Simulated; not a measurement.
GaN, pressure series

The reference is GaN in the wurtzite structure (space group P6_3mc, No. 186; a = 3.183 Å, c = 5.185 Å).

Cell and atoms are relaxed at each pressure.

Method: PBEsol, PAW, cutoff 420 eV, scalar-relativistic without spin-orbit coupling.

```tsv
case	lattice parameter a	electron mass	band gap	width of the top valence band
base	3.183 Å	0.16 mₑ along c, 0.17 mₑ across (at Γ)	1.88 eV	2.82 eV
pressure −2 GPa	3.194 Å	0.15 mₑ along c, 0.17 mₑ across (at Γ)	1.80 eV	2.78 eV
pressure −1 GPa	3.188 Å	0.15 mₑ along c, 0.17 mₑ across (at Γ)	1.84 eV	2.80 eV
pressure 0.9 GPa	3.178 Å	0.16 mₑ along c, 0.18 mₑ across (at Γ)	1.91 eV	2.84 eV
pressure 2.1 GPa	3.171 Å	0.16 mₑ along c, 0.18 mₑ across (at Γ)	1.95 eV	2.86 eV
pressure 4.5 GPa	3.159 Å	0.17 mₑ along c, 0.18 mₑ across (at Γ)	2.02 eV	2.90 eV
pressure 9 GPa	3.137 Å	0.18 mₑ along c, 0.19 mₑ across (at Γ)	2.16 eV	2.97 eV
pressure 15 GPa	3.110 Å	0.19 mₑ along c, 0.21 mₑ across (at Γ)	2.32 eV	3.06 eV
pressure 22.5 GPa	3.081 Å	0.20 mₑ along c, 0.22 mₑ across (at Γ)	2.51 eV	3.17 eV
pressure 30 GPa	3.055 Å	0.21 mₑ along c, 0.23 mₑ across (at Γ)	2.67 eV	3.26 eV
```

Load acts through the strain it causes; cell and atoms are relaxed under it. Masses are band curvatures over ±0.01 Å⁻¹ around the edge. Whether these cells are dynamically stable was not tested. Wurtzite GaN turns to the denser rock-salt phase at pressures above those of this series; that phase was not computed.
